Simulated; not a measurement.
Terminations of the (100) surface of germanium, measured from the surface '1 pair of surface atoms bonded, H on every dangling bond'. Atoms come from or go to: C: graphite, Cl: ½ Cl2(g), Ga: alpha gallium, Ge: germanium, H: ½ H2(g), N: ½ N2(g), P: black phosphorus, Sb: rhombohedral Sb, Si: silicon, Sn: beta tin. ΔE is the energy of forming the row's surface from that one (negative: more stable at these reservoirs); the vacuum level's shift is aligned on the shared bottom. No zero-point or thermal terms. These are constructed structures in small cells; real faces may alloy, dewet or reconstruct in larger ones, and not all known structures of the face are among them. Slabs of about 17 Å with all that they carry, Fermi-Dirac smearing of 0.025 eV. Bottom of the slabs: built like the top, H on every dangling bond, free. Relaxed from the named starts with such symmetry as they have, on meshes of like density; energies extrapolated to zero smearing; no spin-orbit coupling, no U. Spin-polarised runs, if any, are marked in brackets, and their order is one that fits the cell; the others ran without spin. Where a second, spin-polarised start was run, the lower counts. A dash marks a value that is undefined for that row (no clear gap, or no work function of a gapped slab) or was not read reliably on its mesh.

Level of theory: PBE (plane waves to 420 eV, PAW).

```
surface                                                                                                                                                                    atoms added per 1x1  ΔE per 1x1 (eV)  shift of the vacuum level (eV)  work function (eV)
---------------------------------------------------------------------------------------------------------------------------------------------------------------  -----------------------------  ---------------  ------------------------------  ------------------
1 pair of surface atoms bonded, NH2 on every dangling bond                                                                                                                          +1 H, +1 N            -0.69                           -0.28                   –
1 pair of surface atoms bonded, Ga on one of 2 atoms under the surface, Cl on every dangling bond (like top atoms buckled by 0.3 Å) [spin start, no net moment]  +1 Cl, +0.5 Ga, -0.5 Ge, -1 H            -1.25                            1.72                6.30
1 pair of surface atoms bonded, Ga on one of 2 atoms of the third shell, H on every dangling bond [spin start, no net moment]                                                 +0.5 Ga, -0.5 Ge             0.14                            0.36                5.06
1 pair of surface atoms bonded, C on one of 2 atoms under the surface, Cl on every dangling bond (like top atoms buckled by 1.0 Å)                                +0.5 C, +1 Cl, -0.5 Ge, -1 H            -0.12                            1.62                   –
1 pair of surface atoms bonded, P on one of 2 surface atoms (three bonds, no cap there), H on every dangling bond elsewhere                                            -0.5 Ge, -0.5 H, +0.5 P             0.01                            0.49                   –
1 pair of surface atoms bonded, Ga on one of 2 atoms of the third shell, Cl on every dangling bond [spin start, no net moment]                                   +1 Cl, +0.5 Ga, -0.5 Ge, -1 H              [?]                            1.67                6.34
1 pair of surface atoms bonded, Sn on one of 2 surface atoms, Cl on every dangling bond                                                                          +1 Cl, -0.5 Ge, -1 H, +0.5 Sn            -1.38                            1.65                   –
1 pair of surface atoms bonded, Sb on one of 2 atoms under the surface, no caps [spin start, no net moment]                                                             -0.5 Ge, -1 H, +0.5 Sb             0.50                            0.13                4.44
1 pair of surface atoms bonded, Si on one of 2 surface atoms, Cl on every dangling bond                                                                          +1 Cl, -0.5 Ge, -1 H, +0.5 Si            -1.53                            1.26                   –
1 pair of surface atoms bonded, Sn on one of 2 atoms of the third shell, H on every dangling bond                                                                             -0.5 Ge, +0.5 Sn             0.03                           -0.06                   –
1 pair of surface atoms bonded, Si on all surface atoms, H on every dangling bond                                                                                                 -1 Ge, +1 Si              [?]                           -0.01                   –
```

Fill in the missing entries.


- 1 pair of surface atoms bonded, Ga on one of 2 atoms of the third shell, Cl on every dangling bond [spin start, no net moment], ΔE per 1x1 (eV): -1.30
- 1 pair of surface atoms bonded, Si on all surface atoms, H on every dangling bond, ΔE per 1x1 (eV): -0.06
